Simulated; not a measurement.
The parent structure is HgSe in the zinc blende structure (space group F-43m, No. 216; a = 6.260 Å). Axes: x, y, z lie along the cube axes.

Method: plane-wave PAW DFT at the PBE level (unnamed code 420 eV), no spin-orbit coupling.

Before the change:

```
Property  Value
--------  -----
Band gap   zero
```

Now apply this change: a free-standing slab of 5 layers (10 atoms, 2 a layer) is cut normal to [110], with 15 Å of vacuum and the in-plane cell held at bulk.

### Question
What happens to the excess energy per area of both faces?

### Answer
The excess energy per area of both faces (slab less bulk energy over the cell's area: twice a surface energy) comes out as 0.28 J/m² (uncertain by up to 0.06 J/m²).

### Question
How does this affect the gap character?

### Answer
The gap character comes out as direct at Γ.

### Question
Predict the new valence-band top at Γ.

### Answer
The valence-band top at Γ (three highest levels, from the VBM) comes out as 0.00, -0.19, -0.37 eV.

### Question
What happens to the band gap?

### Answer
The band gap goes from zero to 0.32 eV.

Slab and bulk use different k-meshes, which limits the precision of the excess energy. Spin-orbit coupling, missing from the scalar runs, can matter with Hg. Whether these cells are dynamically stable was not tested. All final runs are without spin polarisation. The zero or small gap of HgSe can change with the level of theory. k-point labels follow each cell's own Brillouin zone.
